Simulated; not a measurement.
Start from Ru in the hcp (Mg type) structure (space group P6_3/mmc, No. 194; a = 2.722 Å, c = 4.294 Å; relaxed with 0.1 eV smearing). Axes: x lies along a and z along c of the hexagonal cell.

The values are results of PBE (plane waves to 420 eV, PAW, spin-orbit coupling left out), not measurements.

For the base:

```
Quantity                         Value
-----------------------------  -------
Pressure                       0.0 GPa
Shortest interatomic distance  2.661 Å
Band gap                          zero
```

Perturbation: uniaxial strain ε_xx = +2.00 %, all other strain components held at zero, atoms relaxed at fixed cell.

**Question.** What happens to the pressure?

**Answer.** The pressure (mean of the normal stresses, compression positive) goes from zero to -5.6 GPa.

**Question.** Estimate the effect on the energy relative to the base.

**Answer.** The energy goes up by 9.1 meV/atom.

**Question.** What happens to the shortest interatomic distance?

**Answer.** The shortest interatomic distance grows by 0.004 Å (2.661 Å → 2.665 Å).

**Question.** What does the calculation give for the band gap after the change?

**Answer.** The band gap is still zero.

Whether these cells are dynamically stable was not tested. All final runs are without spin polarisation.

The program is a first-principles code.
